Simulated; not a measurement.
# How the smallest direct gap on the k points sampled of Sr2BeN2 (model structure, started from the Ca2ZnN2 type, I4/mmm, No. 139, 5 atoms in the cell) moves with the method

No measured value is used here.

```tsv
level (code)	value (eV)
LDA	0.84
PBE	0.94
PBEsol	0.86
r²SCAN+SOC	1.32
dielectric-dependent PBEsol hybrid	1.98
HSE06+SOC	1.84
PBE0	2.55
```

Computed values are for a static lattice. Spin–orbit coupling is included only where a level's name says +SOC; with heavier elements it mostly lowers gaps and can invert bands.  The dielectric-dependent PBEsol hybrid took an exact-exchange fraction of 0.175 (1/ε∞ as computed). Values are at the PBEsol cell. Cutoffs and k meshes differ between the levels. The program's density-functional and Hartree–Fock values are scalar-relativistic unless marked +SOC, with PAW data made under PBE.

A model structure was made by putting elements into a prototype or built by hand; it is no filed structure, need not be a known phase, and can be a saddle point held by its symmetry.

The program is a code for electronic structure.
